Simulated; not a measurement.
Consider interstitial H in BeTe (F-43m), charge state +1. The step: several atoms move together, H the farthest; the atom moves 1.89 Å along (0.00, -0.24, -0.24) of the unit cell; the moving atom starts with neighbours Be at 1.72; Te at 1.70 Å and ends with Be at 1.72; Te at 1.70 Å. DFT values are from the program (plane-wave PAW, 420 eV unless said) in a cell of 64 host sites, spin-restricted, static, with no finite-size correction. The charge state is imposed; whether it is stable for some Fermi level was not computed. Sites that were not tried may lie lower. The order of the sites in energy changes with the mesh. For the PBE band: the check of the saddle point's order was inconclusive, and it lies on a symmetry element of the cell, where a band can be held.

| Level | Forward barrier (eV) | Cost of the band or of the saddle's single point |
|---|---|---|
| CHGNet universal potential (has no charge state), its own band | 0.19 | - |
| PBE, the Γ point alone, band relaxed | 0.16 | about 20 core-minutes (a rough figure) |
| PBE, a 2×2×2 k-point mesh shifted by half a step, same geometries | 0.15 | very roughly 2.7 core-minutes |
| r2SCAN at 500 eV, the Γ point alone, same geometries | ? | about 60 core-seconds (a rough figure) |

What belongs in the gaps?


- r2SCAN at 500 eV, the Γ point alone, same geometries, Forward barrier (eV): 0.21

The program is a quantum-chemistry and plane-wave code.
